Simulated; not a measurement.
Base system: Ir in the fcc (Cu type) structure (space group Fm-3m, No. 225; relaxed with 0.1 eV smearing).

```
Ir
1.0
    0.00000     1.92250     1.92250
    1.92250     0.00000     1.92250
    1.92250     1.92250     0.00000
Ir
1
Direct
  0.00000   0.00000   0.00000
```

Cartesian axes are those of the cell as printed.

Method: r2SCAN/PAW, no SOC.

Strains are applied to the cell and any free atomic positions relax; under biaxial strain the out-of-plane vector relaxes too.

One change was made to it. Results:

```tsv
quantity	base	after
pressure (mean of the normal stresses, compression positive)	0.0 GPa	2.3 GPa
energy relative to the base (free energy F)	0 meV/atom	+1.5 meV/atom
```

**Question.** What was done to the base?
A) biaxial strain −2.00 %, plane normal [001], relaxed out of plane
B) biaxial strain −0.50 %, plane normal [001], relaxed out of plane
C) biaxial strain −1.50 %, plane normal [001], relaxed out of plane
D) biaxial strain −2.50 %, plane normal [001], relaxed out of plane
E) biaxial strain −3.00 %, plane normal [001], relaxed out of plane

**Answer.** B, biaxial strain −0.50 %, plane normal [001], relaxed out of plane. For comparison, the energy relative to the base in the other runs: biaxial strain −1.50 %, plane normal [001], relaxed out of plane gives +14 meV/atom; biaxial strain −2.50 %, plane normal [001], relaxed out of plane gives +41 meV/atom; biaxial strain −2.00 %, plane normal [001], relaxed out of plane gives +26 meV/atom; biaxial strain −3.00 %, plane normal [001], relaxed out of plane gives +60 meV/atom.

Whether these cells are dynamically stable was not tested. The final runs are not spin-polarised.
